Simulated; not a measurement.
Data:

```yaml
crystal:
  lattice:
    - [3.69091, 0.00000, 0.00000]
    - [0.00000, 3.69091, 0.00000]
    - [0.00000, 0.00000, 4.59547]
  atoms:
    - { symbol: Mn, position: [0.00000, 0.00000, 0.00000] }
    - { symbol: Mn, position: [0.50000, 0.50000, 0.00000] }
    - { symbol: Ga, position: [0.00000, 0.50000, 0.61752] }
    - { symbol: Ga, position: [0.50000, 0.00000, 0.38248] }
    - { symbol: C, position: [0.00000, 0.50000, 0.16879] }
    - { symbol: C, position: [0.50000, 0.00000, 0.83121] }
```

No spin polarisation.

Level of theory: PBEsol (plane waves to 420 eV, PAW, without spin-orbit coupling). Γ-centred 13×13×10 mesh, Fermi–Dirac width 0.05 eV.

**Question.** Predict the band gap and space group.

**Answer.** The band gap comes out as zero. The space group is P4/nmm (No. 129).

Stability against distortions was not tested. Seeded moments were not kept for Ge → C. All final runs are without spin polarisation. The cell was made from MnGaGe by this change: Ge → C; the result is a hypothetical phase, not in the database extracts checked.

The program is a code for electronic structure.
